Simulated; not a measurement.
H on the 1x1 (111) surface of rock-salt TiN (cut with top plane N), one in a 3x3 cell, started at the site 'hollow Ti'

Host crystal: rock-salt TiN, a metal or without a clear band gap (PBE).

All values below come from PBE (plane waves to 420 eV, PAW).

Model: 64-atom slab, 6.9 Å thick at the start under the adsorbate (thin: gaps and levels are the slab's own), 4x4x1 mesh, Fermi-Dirac 0.1 eV, dipole correction, 27 atoms held, the rest relaxed; symmetry of the start imposed; no spin, no spin-orbit, no U, no dispersion correction. At the end it bridges two N atoms, with a Ti as next neighbour. The imposed mirror plane holds it midway between the two N, so it cannot form an ordinary N–H bond and this may be a saddle point. In PBE it is, or lies within 0.03 eV of, the lowest of the starts that converged, which does not make it the most stable site on this face.

```json
{
  "adsorption energy against ½ H2(g)": "0.39 eV",
  "work_function_of_the_top_face": "6.31 eV",
  "change_of_the_step_from_the_bottom_to_the_top_vacuum_level_against_the_clean_slab": "-0.35 eV",
  "energy_released_by_relaxation": "1.22 eV",
  "height of the binding atom over the mean of the host atoms within 0.3 Å of the top one": "0.493 Å",
  "nearest_host_atoms_of_the_binding_atom": "N at 1.42 Å, N at 1.42 Å, Ti at 1.84 Å",
  "largest_move_of_a_host_atom": "0.21 Å",
  "cost": "about 60 core-minutes (a rough figure)"
}
```

A negative adsorption energy means that the adsorbate is more stable on the surface than in its reference.
